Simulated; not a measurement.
**A computed series for TaC: response to strain**

Start from TaC in the rock salt structure (space group Fm-3m, No. 225; a = 4.462 Å). Axes: x, y, z lie along the cube axes.

Strains are applied to the cell and any free atomic positions relax; under biaxial strain the out-of-plane vector relaxes too.

The values are results of r2SCAN (PAW, scalar-relativistic without spin-orbit coupling), not measurements.

Notes on the quantities. pressure: mean of the normal stresses, compression positive.

| variant | volume per atom | pressure |
|---|---|---|
| base | 11.11 Å³ | 0.0 GPa |
| biaxial strain +3.41 %, plane normal [001], relaxed out of plane | [?] | [?] |
| biaxial strain +2.94 %, plane normal [111], relaxed out of plane | 11.52 Å³ | -11.5 GPa |
| isotropic strain −1.01 % | 10.77 Å³ | 11.0 GPa |
| isotropic strain −0.18 % | 11.05 Å³ | 1.9 GPa |
| isotropic strain +0.60 % | 11.31 Å³ | -5.9 GPa |
| isotropic strain +2.92 % | 12.11 Å³ | -24.4 GPa |
| uniaxial strain ε_yy = +1.67 % | 11.29 Å³ | -5.2 GPa |
| uniaxial strain ε_zz = +2.41 % | 11.37 Å³ | -7.3 GPa |
| tensor shear ε_yz = −1.99 % | 11.10 Å³ | 0.2 GPa |

Task: Some entries are withheld; estimate them.

Result: 
- biaxial strain +3.41 %, plane normal [001], relaxed out of plane, volume per atom: 11.73 Å³
- biaxial strain +3.41 %, plane normal [001], relaxed out of plane, pressure: -15.3 GPa

Without a gap, meshes like the base's 18×18×18 leave anisotropic stresses uncertain by several tenths of a GPa, and small strain energies with them. No phonon test of stability was made. All final runs are without spin polarisation. An odd electron count without spin: TaC.
